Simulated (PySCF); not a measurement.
**Convergence tests of several settings on Na (Im-3m, 1 atom in the cell), none of them settled**

```
Na
1.0
   -2.14065     2.14065     2.14065
    2.14065    -2.14065     2.14065
    2.14065     2.14065    -2.14065
Na
1
Direct
  0.00000   0.00000   0.00000
```

Base method: PySCF 2.14.0 with PBE, Gaussian basis gth-szv-molopt-sr, GTH pseudopotentials gth-pbe, FFT density fitting with multigrid.

Base settings: cell.basis = gth-szv-molopt-sr; cell.pseudo = gth-pbe; cell.ke_cutoff = 350 Ha; make_kpts mesh = 2 2 2; mf.xc = pbe; smearing.sigma = 0.00367493 Ha; smearing.method = fermi; cell.precision = 1e-07; solver class = KRKS; density fitting = multigrid_numint.

Core times come from one kind of shared machine, to one figure; runs under 30 s give none.

**Shifted k-point meshes**

Moved along: scaled_center (half a mesh step); the odd meshes hold an odd number of electrons and ran spin-polarised (KUKS, cell.spin = 1), the even ones with KRKS.

Only quantities that move along the ladder and can be compared are tabulated.

```tsv
kmesh	free energy less the last step's (meV/atom)	core time / last (rough)
2 2 2	11.34	–
3 3 3	91.37	0.7
4 4 4	23.24	0.7
5 5 5	94.93	1
6 6 6	0.00	1
```

Coarsest kmesh that holds the free energy within 5 meV/atom: not settled: the last two steps still differ by 95 meV/atom, over half the tolerance, so the ladder does not show it.

**The k-point mesh**

Moved along: the odd meshes ran spin-polarised (KUKS, cell.spin = 1), the even ones with KRKS.

The second cell is the first with its lattice scaled by 0.98.

Only quantities that move along the ladder and can be compared are tabulated.

```csv
kmesh,free energy less the last step's (meV/atom),energy of the compressed cell less the first (meV/atom),core time / last (rough)
2 2 2,1117.11,83.05,–
3 3 3,-255.40,-11.83,0.5
4 4 4,110.21,3.59,0.6
5 5 5,-42.89,-2.46,0.8
6 6 6,0.00,-0.27,1
```

Coarsest kmesh that holds the energy of the compressed cell less the first within 2 meV/atom: not settled: the last two steps still differ by 2.2 meV/atom, over half the tolerance, so the ladder does not show it.

Coarsest kmesh that holds the free energy within 5 meV/atom: not settled: the last two steps still differ by 43 meV/atom, over half the tolerance, so the ladder does not show it.

**The width of Gaussian smearing**

In this ladder: kmesh = 4 4 4; smearing.method = gauss.

Narrow widths need finer meshes than wide ones. Here the free energy changes linearly with the width at the narrow end, as it does when a coarse mesh leaves degenerate levels partly filled at the Fermi level. This trend belongs to the 4 4 4 mesh, not to bulk Na.

Only quantities that move along the ladder and can be compared are tabulated; pressure and forces are left out, as mesh noise rules them at narrow widths.

| smearing.sigma | free energy less the last step's (meV/atom) | energy extrapolated to zero width less the last step's (meV/atom) |
|---|---|---|
| 0.0367493 Ha | -210.87 | -93.16 |
| 0.0183747 Ha | -95.13 | -46.22 |
| 0.0110248 Ha | -52.60 | -26.27 |
| 0.00734986 Ha | -31.55 | -15.77 |
| 0.00367493 Ha | -10.51 | -5.25 |
| 0.00183747 Ha | 0.00 | 0.00 |

Widest smearing.sigma that holds the energy extrapolated to zero width within 2 meV/atom: not settled: the last two steps still differ by 5.3 meV/atom, over half the tolerance, so the ladder does not show it.

Widest smearing.sigma that holds the free energy within 5 meV/atom: not settled: the last two steps still differ by 11 meV/atom, over half the tolerance, so the ladder does not show it.

On the base run: the starting cell has typed, rounded lattice constants, without a prior relaxation at this level. Its lattice was rescaled by up to half a per cent. Values carry the incompleteness of an atom-centred basis. The mesh is very coarse (it stands for a supercell whose shortest vector is 7 Å): a converged loop gives no converged values here.

Left out of this page: 2 runs of the series outside the window shown, repeating another row's setting, or not comparable.
